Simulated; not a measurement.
We consider antifluorite Na2O, described by BLYP (PAW).

Numerical settings: plane-wave cutoff 520 eV, 10×10×10 k mesh, Fermi–Dirac smearing 0.01 eV, scalar-relativistic PAW data made under PBE.

Pressure at four volumes; x = ln(V/14.726 Å³). One pressure is withheld.

```tsv
V (Å³/atom)	x	P (GPa)
13.842	-0.0619	3.17
14.726	0.0000	0.00
15.315	0.0392	-1.61
15.609	0.0582	?
```

Q: Pass a parabola P(x) through the three rows shown, estimate the bulk modulus and its pressure derivative near zero pressure, and predict the withheld pressure.

A: Slopes between the rows: (0.00 − (3.17))/(0.0000 − (-0.0619)) = -51.21 and (-1.61 − (0.00))/(0.0392 − (0.0000)) = -41.07 GPa. Their difference over the span 0.1011 is c = 10.14/0.1011 = 100.3 GPa, so P(x) = 3.17 + (-51.21)(x − (-0.0619)) + 100.3 (x − (-0.0619))(x − (0.0000)). At the middle row B = −dP/dx = −[-51.21 + 100.3 × 0.0619] = 45.0 GPa, and B′ = dB/dP = 2c/B = 4.5. At x = 0.0582 the parabola gives -2.28 GPa; the run gives -2.30 GPa. The Birch–Murnaghan fit to the energies at all volumes has B0 = 44.8 GPa and B′ = 4.3.
